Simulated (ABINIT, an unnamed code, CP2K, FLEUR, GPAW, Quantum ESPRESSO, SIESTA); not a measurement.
**Code comparison for PbS2 (I4/mcm, 6 atoms in the cell)**

Self-consistent single point, at a second geometry (lattice scaled by 0.98). First geometry:

```xyz
6
Lattice="-3.0688 3.0688 3.7690 3.0688 -3.0688 3.7690 3.0688 3.0688 -3.7690" Properties=species:S:1:pos:R:3 pbc="T T T"
Pb     0.0000     0.0000     5.6536
Pb     0.0000     0.0000     1.8845
S      3.7994     0.7306     0.0000
S     -0.7306     2.3383     3.7690
S      2.3383     0.7306     3.7690
S      0.7306     2.3383     0.0000
```

Shared settings, as the unnamed code writes them: kpoints.mp_grid.grid = 6 6 6; scf.occupations.method = fermi_dirac; scf.occupations.width = 0.05 eV. Potentials and cutoffs stand in the table.

| code | model | ΔF from the first geometry (meV/atom) | pressure (GPa) | largest force (eV/Å) | cutoff |
|---|---|---|---|---|---|
| CP2K | LDA (Pade form), GPW, DZVP-MOLOPT-SR-GTH basis, GTH-PADE potentials (GTH_POTENTIALS) | -14.9 | 0.37 | 0.709 | grid 400 Ry |
| unnamed code | LDA (PW92), PAW files made with PBE | -11.7 | 0.73 | 0.700 | default |
| ABINIT | LDA (PW92), PAW (JTH v2.0 LDA PAW) | -11.3 | 0.71 | 0.682 | 42 Ry |
| FLEUR | LDA (Perdew-Zunger), all-electron FLAPW (FLEUR), scalar-relativistic valence | -10.4 | – | 0.732 | Kmax 4.5 1/bohr |
| GPAW | LDA (Perdew-Wang 92), GPAW PAW datasets LDA (gpaw-data 1.0.1) | -12.2 | 0.61 | 0.738 | 550 eV |
| Quantum ESPRESSO | LDA (PW92), PseudoDojo standard norm-conserving (LDA) pseudopotentials | -11.7 | 0.76 | 0.671 | 60 Ry |
| SIESTA | LDA PW92, numerical atomic orbitals DZP, PseudoDojo LDA standard norm-conserving potentials (rewritten from UPF to PSML) | -11.9 | 0.90 | 1.090 | grid 400 Ry |

A dash marks a value that a program does not give, or that is left out as unsure.

No clean gap comes from CP2K, the unnamed code, ABINIT, GPAW, Quantum ESPRESSO and SIESTA: levels at the Fermi energy touch, overlap or are partly filled at this smearing.

On the unnamed code's run: spin-orbit coupling is off.

The spread over the programs that give each value: ΔF from the first geometry within 4.5 meV/atom; pressure within 0.53 GPa; largest force within 0.419 eV/Å.

CP2K and SIESTA use small atom-centred bases, whose incompleteness enters pressures, forces and empty levels differently from a plane-wave cutoff. FLEUR treats all electrons, but the usual bases taken here (sphere radii, linearisation, local orbitals, empty states) were not tested for convergence, so the values are no reference for the others. The unnamed code's pressure is given at a fixed set of plane waves, as the other plane-wave codes print theirs; with its correction for the finite basis it is 0.77 GPa. In the force vectors, SIESTA (by 0.399) lies more than 0.08 eV/Å from the median of the plane-wave programs.

The starting cell comes from a database of computed structures (which also holds hypothetical and non-ambient phases and stackings), without a prior relaxation at this level. Its lattice was rescaled by a random factor within 2.5 % of one. For this run, on top of that: lattice scaled by 0.98.

Keys are those of the unnamed code.
